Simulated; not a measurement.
The slab is beta-cristobalite SiO2(100) with geminal silanols, 2x2 cell, lowest Si atoms H-capped and held; cell 10.3 x 10.3 Å; in-plane lattice constant set by hand; about 5 Å thick over the host's atoms, 20 atoms held. These are PBE-D3(BJ) (plane waves to 420 eV, PAW) values and carry that method's errors. Sampling: 1x1x1 k points. The slab states were run without spin polarisation. A thicker slab, a larger cell or a denser mesh can move such energies by a tenth of an eV or more. No zero-point or entropy terms are included. Each state was relaxed from one prepared geometry.

End state of this step: AlH3, bound to one O-H group, takes the H of a neighbouring group, which it binds too. Atoms near the product:

| atom | x (Å) | y (Å) | z (Å) |
|---|---|---|---|
| Si(1) | -0.150 | 5.528 | 5.738 |
| Si(2) | 5.308 | 0.406 | 5.765 |
| Si(3) | 4.867 | 5.673 | 5.646 |
| Si(4) | 0.096 | 2.848 | 3.962 |
| O(13) | 0.598 | 1.526 | 4.770 |
| O(14) | -0.194 | 4.107 | 4.936 |
| O(16) | 5.690 | 1.759 | 4.934 |
| O(18) | 4.879 | 4.341 | 4.740 |
| O(36) | 1.621 | -0.101 | 6.534 |
| O(40) | 0.754 | 5.406 | 7.064 |
| H(41) | 2.898 | 2.864 | 6.965 |
| O(44) | 4.168 | 0.650 | 6.879 |
| H(45) | 3.217 | 0.432 | 6.695 |
| O(48) | 5.477 | 5.461 | 7.133 |
| H(49) | 4.813 | 5.334 | 7.847 |
| O(50) | 3.230 | 6.108 | 5.883 |
| H(51) | 2.659 | 6.276 | 5.102 |
| Al(a0) | 2.186 | 6.288 | 7.517 |
| H(a1) | 2.269 | 3.276 | 6.932 |
| H(a2) | 3.200 | 5.601 | 8.555 |
| H(a3) | 1.950 | 7.876 | 7.649 |

Task: What energy does it take to move H2 into the gas, one a cell, with the surface relaxed behind it, and what are its closest contacts before it leaves?

Result: 0.11 eV. Its closest contacts to the rest of the cell: H(41)...H(45) 2.47 Å, H(41)...O(44) 2.55 Å, H(a1)...O(40) 2.62 Å.

Here AlH3 is the monomer. The cristobalite slab is an idealised model of a hydroxylated silica surface, not a relaxed bulk phase.
